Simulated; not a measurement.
For brucite Mg(OH)2 (model structure), r²SCAN (plane waves, PAW) gives:

```
Quantity              Value
------------------  -------
lattice constant a  3.144 Å
c axis length       4.677 Å
```

**Question.** What does HSE06 (plane waves, PAW) give for the same quantities?

**Answer.** 
- lattice constant a: 3.150 Å (rises by 0.2 %)
- lattice parameter c: 4.797 Å (rises by 2.6 %)

Changes are worked out from the printed values.

Unless a cell is named, each level is at its own relaxed cell (r²SCAN 8.01, HSE06 8.24 Å³/atom).

The program's density-functional and Hartree–Fock values are scalar-relativistic unless marked +SOC, with PAW data made under PBE.

A model structure was made by putting elements into a prototype or built by hand; here it ended with the formula and space group of a phase in our tables.
